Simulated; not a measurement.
Take ZrS2 in the CdI2 type structure (space group P-3m1, No. 164; a = 3.6348 Å, c = 5.7197 Å) as the base.

It is then changed as follows: an isotropic linear strain of +1.58 %; the atoms relax in the strained cell.

Levels (PAW): PBE-D3(BJ) (420 eV, no spin-orbit coupling); r2SCAN (500 eV, scalar-relativistic without spin-orbit coupling); HSE06 (420 eV, without spin-orbit coupling); PBE+SOC (420 eV, noncollinear with spin-orbit coupling); HSE06+SOC (420 eV, noncollinear with spin-orbit coupling).

One geometry, relaxed with PBE-D3(BJ), under each level:

Notes on the quantities. band gap: from the highest valence level found to the lowest conduction level found; electron mass: principal values.

The valence-band top lists the three highest levels at Γ (Kramers pairs under SOC), from the VBM.

```tsv
level	band gap	lowest conduction level above the VBM at special points	valence-band top at Γ	electron mass
PBE-D3(BJ)	0.86 eV	L 0.86 eV; M 1.02 eV; A 1.39 eV; Γ 1.43 eV	–	–
r2SCAN	?	?	–	?
HSE06	1.65 eV	L 1.65 eV; M 1.80 eV; A 2.26 eV; Γ 2.30 eV	–	–
PBE+SOC	0.85 eV	L 0.85 eV; M 1.02 eV; A 1.38 eV; Γ 1.42 eV	0.00, -0.21, -0.30 eV	0.32, 0.97, 2.7 mₑ
HSE06+SOC	1.64 eV	L 1.64 eV; M 1.79 eV; A 2.25 eV; Γ 2.29 eV	–	–
```

Q: Give the withheld r2SCAN results.

A: 
- r2SCAN, band gap: 1.16 eV
- r2SCAN, lowest conduction level above the VBM at special points: L 1.16 eV; M 1.32 eV; A 1.69 eV; Γ 1.74 eV
- r2SCAN, electron mass: 0.34, 1.0, 2.8 mₑ

Higher levels are single points at the geometry relaxed with the first level. HSE06 was sampled on its mesh, a few special points and the semilocal edge points, so its gap is an upper bound. Differences between runs with and without spin-orbit coupling are approximate. Masses are band curvatures over ±0.01 Å⁻¹ around the edge. Relaxations can't break the symmetry they start with, and stability was not tested.
